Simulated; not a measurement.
# A computed series for BaZrO3: response to strain

Start from BaZrO$_{3}$ in the cubic perovskite structure (space group Pm-3m, No. 221; a = 4.2272 Å). Axes: x, y, z lie along the cube axes.

Strains are applied to the cell and any free atomic positions relax; under biaxial strain the out-of-plane vector relaxes too.

The values are results of plane-wave PAW DFT at the PBE level (unnamed code 420 eV), no spin-orbit coupling, not measurements.

Notes on the quantities. energy relative to the base: free energy F.

```tsv
variant	ratio −ε⊥/ε∥	energy relative to the base	shortest interatomic distance
base	–	0 meV/atom	2.114 Å
biaxial strain −2.50 %, plane normal [111], relaxed out of plane	0.77	+18 meV/atom	2.092 Å
biaxial strain −2.00 %, plane normal [111], relaxed out of plane	0.76	+11 meV/atom	2.096 Å
biaxial strain −1.50 %, plane normal [111], relaxed out of plane	0.75	+6.2 meV/atom	2.101 Å
biaxial strain −1.00 %, plane normal [111], relaxed out of plane	0.74	+2.7 meV/atom	2.105 Å
biaxial strain −0.50 %, plane normal [111], relaxed out of plane	–	+0.7 meV/atom	2.109 Å
```

Stability against distortions was not tested.
